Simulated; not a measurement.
Consider Ti in the hcp (Mg type) structure (space group P6_3/mmc, No. 194; a = 2.940 Å, c = 4.654 Å; relaxed with 0.1 eV smearing). Axes: x lies along a and z along c of the hexagonal cell.

Method: PBE (plane waves to 420 eV, PAW, scalar-relativistic without spin-orbit coupling).

Modification: the cell is scaled by 1.0300 in all directions; the atoms relax in the strained cell.

Predict the stress tensor and what it implies for the stiffness.

Stress of the strained cell less that of the base (GPa, compression positive):
```
   -8.3     0.0     0.0
    0.0    -8.3     0.0
    0.0     0.0    -8.5
```

Then B = −ΔP/(ΔV/V₀) with ΔV/V₀ = 0.0927 gives secant stiffness values (nonlinear terms included at this strain): B (at held cell shape, above the free-shape value) ≈ 90 GPa.

As a check, the harmonic strain energy −½ V₀ Δσ:ε is 41 meV/atom; the computed energy rise is 45 meV/atom.

No phonon test of stability was made. The final runs are not spin-polarised.

The program is an electronic-structure code.
